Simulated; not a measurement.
The reference is TiC in the rock salt structure (space group Fm-3m, No. 225; a = 4.3330 Å; relaxed with 0.1 eV smearing). Axes: x, y, z lie along the cube axes.

All numbers come from PBE (PAW; 420 eV plane waves; no spin-orbit coupling).

Before the change:

Volume per atom: 10.17 Å³

It is then changed as follows: biaxial strain +4.44 %, plane normal [111], relaxed out of plane (Cartesian); in-plane vectors clamped, the third vector and the atoms free.

Question: What does the calculation give for the volume per atom after the change?

Answer: The volume per atom goes up by 0.64 Å³ (10.17 Å³ → 10.81 Å³).

Question: What happens to the in-plane stress?

Answer: The mean in-plane stress (compression positive) is -20.1 GPa.

Question: How does this affect the energy relative to the base?

Answer: The energy grows by 61 meV/atom.

Stability against distortions was not tested. All final runs are without spin polarisation.
